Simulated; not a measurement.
Base system: SnO in the litharge type structure (space group P4/nmm, No. 129; layered, stacked along the Cartesian z axis).

```cif
data_O2Sn2
_chemical_formula_sum 'Sn2 O2'
_space_group_name_H-M_alt 'P 1'
_space_group_IT_number 1
_cell_length_a 3.79339
_cell_length_b 3.79339
_cell_length_c 4.76431
_cell_angle_alpha 90.000
_cell_angle_beta 90.000
_cell_angle_gamma 90.000
loop_
_space_group_symop_operation_xyz
  'x, y, z'
loop_
_atom_site_label
_atom_site_type_symbol
_atom_site_fract_x
_atom_site_fract_y
_atom_site_fract_z
_atom_site_occupancy
Sn1 Sn 0.50000 0.00000 0.24059 1
Sn2 Sn 0.00000 0.50000 0.75941 1
O1 O 0.00000 0.00000 0.00000 1
O2 O 0.50000 0.50000 0.00000 1
```

The values are results of an electronic-structure code, r2SCAN+rVV10, PAW, cutoff 500 eV, without spin-orbit coupling, not measurements.

It is then changed as follows: a free-standing slab of 2 layers (8 atoms, 4 a layer) is cut normal to the stacking axis, with 15 Å of vacuum and the in-plane cell relaxed.

What does the calculation give for the thickness between the outermost nuclei and excess energy per area of both faces after the change?

The thickness between the outermost nuclei is 7.13 Å; the excess energy per area of both faces (slab less bulk energy over the cell's area: twice a surface energy) is 0.5 J/m² (uncertain by up to 0.09 J/m²).

The excess energy carries the mismatch between the slab's and the bulk's meshes. Stability against distortions was not tested. All final runs are without spin polarisation.
